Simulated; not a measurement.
```yaml
crystal:
  lattice:
    - [7.37385, 0.00000, 0.00000]
    - [0.00000, 6.86427, 0.00000]
    - [0.00000, 0.00000, 30.81287]
  atoms:
    - { symbol: Cd, position: [0.99898, 0.99715, 0.99900] }
    - { symbol: Se, position: [0.01261, 0.38457, 0.99885] }
    - { symbol: Cd, position: [0.66768, 0.49715, 0.99900] }
    - { symbol: Se, position: [0.65406, 0.88457, 0.99885] }
    - { symbol: Cd, position: [0.49644, 0.99687, 0.07291] }
    - { symbol: Se, position: [0.51379, 0.38309, 0.07324] }
    - { symbol: Cd, position: [0.17023, 0.49687, 0.07291] }
    - { symbol: Se, position: [0.15288, 0.88309, 0.07324] }
    - { symbol: Cd, position: [0.99455, 0.99747, 0.14697] }
    - { symbol: Se, position: [0.01498, 0.38319, 0.14700] }
    - { symbol: Cd, position: [0.67212, 0.49747, 0.14697] }
    - { symbol: Se, position: [0.65169, 0.88319, 0.14700] }
    - { symbol: Cd, position: [0.49410, 0.99750, 0.22087] }
    - { symbol: Se, position: [0.51531, 0.38312, 0.22087] }
    - { symbol: Cd, position: [0.17257, 0.49750, 0.22087] }
    - { symbol: Se, position: [0.15136, 0.88312, 0.22087] }
    - { symbol: Cd, position: [0.99455, 0.99747, 0.29478] }
    - { symbol: Se, position: [0.01498, 0.38319, 0.29474] }
    - { symbol: Cd, position: [0.67212, 0.49747, 0.29478] }
    - { symbol: Se, position: [0.65169, 0.88319, 0.29474] }
    - { symbol: Cd, position: [0.49644, 0.99687, 0.36884] }
    - { symbol: Se, position: [0.51379, 0.38309, 0.36851] }
    - { symbol: Cd, position: [0.17023, 0.49687, 0.36884] }
    - { symbol: Se, position: [0.15288, 0.88309, 0.36851] }
    - { symbol: Cd, position: [0.99898, 0.99715, 0.44274] }
    - { symbol: Se, position: [0.01261, 0.38457, 0.44289] }
    - { symbol: Cd, position: [0.66768, 0.49715, 0.44274] }
    - { symbol: Se, position: [0.65406, 0.88457, 0.44289] }
    - { symbol: Mg, position: [0.49795, 0.99690, 0.51376] }
    - { symbol: Se, position: [0.49953, 0.37339, 0.51456] }
    - { symbol: Mg, position: [0.16872, 0.49690, 0.51376] }
    - { symbol: Se, position: [0.16714, 0.87339, 0.51456] }
    - { symbol: Mg, position: [0.99874, 0.99686, 0.58296] }
    - { symbol: Se, position: [0.00035, 0.37506, 0.58258] }
    - { symbol: Mg, position: [0.66793, 0.49686, 0.58296] }
    - { symbol: Se, position: [0.66631, 0.87506, 0.58258] }
    - { symbol: Mg, position: [0.49985, 0.99626, 0.65175] }
    - { symbol: Se, position: [0.50015, 0.37508, 0.65185] }
    - { symbol: Mg, position: [0.16682, 0.49626, 0.65175] }
    - { symbol: Se, position: [0.16651, 0.87508, 0.65185] }
    - { symbol: Mg, position: [0.99984, 0.99638, 0.72087] }
    - { symbol: Se, position: [0.00015, 0.37523, 0.72087] }
    - { symbol: Mg, position: [0.66683, 0.49638, 0.72087] }
    - { symbol: Se, position: [0.66652, 0.87523, 0.72087] }
    - { symbol: Mg, position: [0.49985, 0.99626, 0.79000] }
    - { symbol: Se, position: [0.50015, 0.37508, 0.78990] }
    - { symbol: Mg, position: [0.16682, 0.49626, 0.79000] }
    - { symbol: Se, position: [0.16651, 0.87508, 0.78990] }
    - { symbol: Mg, position: [0.99874, 0.99686, 0.85879] }
    - { symbol: Se, position: [0.00035, 0.37506, 0.85916] }
    - { symbol: Mg, position: [0.66793, 0.49686, 0.85879] }
    - { symbol: Se, position: [0.66631, 0.87506, 0.85916] }
    - { symbol: Mg, position: [0.49795, 0.99690, 0.92799] }
    - { symbol: Se, position: [0.49953, 0.37339, 0.92718] }
    - { symbol: Mg, position: [0.16872, 0.49690, 0.92799] }
    - { symbol: Se, position: [0.16714, 0.87339, 0.92718] }
```

The numbers are results of PBE (plane waves to 420 eV, PAW), not measurements. Scalar-relativistic, without spin–orbit coupling; PBE gaps are too small against experiment. Its k-point mesh 3×4×1, Fermi–Dirac width 0.01 eV.

Task: This cell holds two materials in layers. Name them, and give its gap and band alignment.

Result: A (11-20) superlattice of 7 layers of CdSe and 7 of MgSe (both in the wurtzite type), in-plane lattice that of MgSe; the cell holds Cd14Se28Mg14 (MgSe held in this type, which need not be the stable form). Offsets are the edge of MgSe less that of CdSe.
```
Item                                                                                               Value
-----------------------------------------------------------------------  -------------------------------
strain of bulk CdSe held on this lattice, in plane and along the normal  -2.86 and -4.06 %, then +3.89 %
PBE gap of the superlattice over the mesh and listed points off it                               1.05 eV
valence offset, MgSe less CdSe (PBE)                                                            -0.71 eV
```
